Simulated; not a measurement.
Structure of amorphous germanium telluride (Ge₂₇Te₂₇) (periodic cell):

```xyz
54
Lattice="11.5110 0.0000 0.0000 0.0000 11.5110 0.0000 0.0000 0.0000 11.5110" Properties=species:S:1:pos:R:3 pbc="T T T"
Ge     3.3798     7.4448     6.3409
Ge     1.2767     2.3043     5.5775
Ge     0.6019     7.5770    10.2185
Ge     8.1148     6.0666     1.7873
Ge    10.4802     8.8011     4.3036
Ge     2.2792    10.1358     0.7697
Ge     4.4866     4.6267     3.2741
Ge     6.8095     2.1890     9.3297
Ge     8.7776     2.9355     3.3646
Ge     4.2489     8.1779     0.4105
Ge     1.3093     3.5564     9.9149
Ge     5.7483    10.5876     8.1007
Ge     3.4077     6.8299     8.9136
Ge     3.6820     3.6776    11.1498
Ge    10.1211     1.0720     9.7142
Ge     9.0752     9.2935     0.4052
Ge     7.1666     7.4786     7.4572
Ge     5.9045     8.2913     9.9350
Ge     3.8058     3.8037     7.0151
Ge     9.0892     9.3365     7.0989
Ge     6.3010    10.4825    11.4705
Ge    11.1530     5.6159     4.9259
Ge    10.1806     0.9557     2.4790
Ge     4.7585     1.2337     2.2409
Ge    10.8077     4.8725    11.0451
Ge     6.1575     1.2739     5.0493
Ge     6.0945    10.1228     2.4677
Te     8.0939     0.5449     7.1660
Te     2.6110     2.8508     2.6151
Te     8.4317    10.6378     3.7385
Te     0.3658     1.1152     0.3552
Te     8.1750     6.9780    10.6749
Te     3.4883    10.5493     3.3513
Te     5.3606     4.7162     9.1299
Te     2.5864     6.4114     4.0394
Te     9.1311     3.7402     9.1921
Te     4.1160     0.5715    11.0896
Te    10.1272     3.1672     5.8076
Te     2.4270     9.5254     9.1011
Te     6.2727     3.9398     1.2941
Te    10.8866     4.3063     2.3187
Te     0.5291     0.0403     4.2466
Te     4.0671     1.0216     6.8250
Te    11.2777     8.2042     1.6525
Te     7.8745     1.1515     0.1546
Te     1.0503     1.3760     8.3384
Te     0.9842     5.6583     8.0988
Te     6.0531     4.0628     5.4059
Te     8.6632     6.8120     4.9512
Te     1.0627     8.8848     6.4008
Te     5.6035     9.0170     5.8274
Te    10.3368     9.7569     9.4955
Te     5.8508     7.4763     2.4786
Te     2.5427     6.0950     0.3968
```

These are PBE-D3(BJ), scalar-relativistic without spin-orbit coupling, PAW (unnamed code default set, large-core Te) (plane waves to 420 eV) values and carry that method's errors.

A CHGNet melt-quench gave the starting glass, which DFT then relaxed. The hot cell started wider than the set density and was brought back towards it in steps. It is the lowest in DFT energy of 4 quenches. It is a model cell: composition and starting density were chosen by hand, and all elements were melted together. The geometry includes D3(BJ) dispersion. Its density started from a set value of 5.33 and ended at 5.89 g/cm³. The quench (nominally 42 K/ps over its main leg) was far faster than any real one, so the model tends to hold more defects than a real film. One small periodic cell is one sample of the glass; other quenches scatter about these values. The volume was free in the relaxation, at fixed shape. Stress components on the final sampling reach 0.9 GPa. On a 2×2×2 Γ-centred mesh force components of up to 0.22 eV/Å stay, since the relaxation ran on one k-point at (1/4, 1/4, 1/4).

Neighbours within Ge-Ge 2.82 Å, Ge-Te 3.08 Å, Te-Te 3.31 Å count as bonded.

Q: Give the coordination numbers, mean bond lengths and angles.

A: 
```yaml
Mean coordination of Ge: 3.48 (15 with 3, 11 with 4, 1 with 5)
Mean coordination of Te: 2.96 (5 with 2, 18 with 3, 4 with 4)
Mean Ge-Te bond: 2.804 Å (spread 0.085 Å, 76 counted)
Mean Ge-Ge bond: 2.655 Å (spread 0.073 Å, 9 counted)
Mean Te-Te bond: 3.171 Å (spread 0.079 Å, 2 counted)
Bond angle at Ge: mean 101.8°, spread 18.3°
Bond angle at Te: mean 100.2°, spread 21.9°
```

Q: List the pairs of like atoms that count as bonded by the rules above.

A: Ge1-Ge13 (2.65 Å), Ge6-Ge10 (2.80 Å), Ge9-Ge23 (2.58 Å), Ge10-Ge18 (2.59 Å), Ge11-Ge25 (2.66 Å), Ge11-Ge14 (2.68 Å), Ge17-Ge20 (2.70 Å), Ge18-Ge21 (2.70 Å), Ge21-Ge27 (2.54 Å), Te33-Te42 (3.25 Å), Te39-Te50 (3.09 Å).
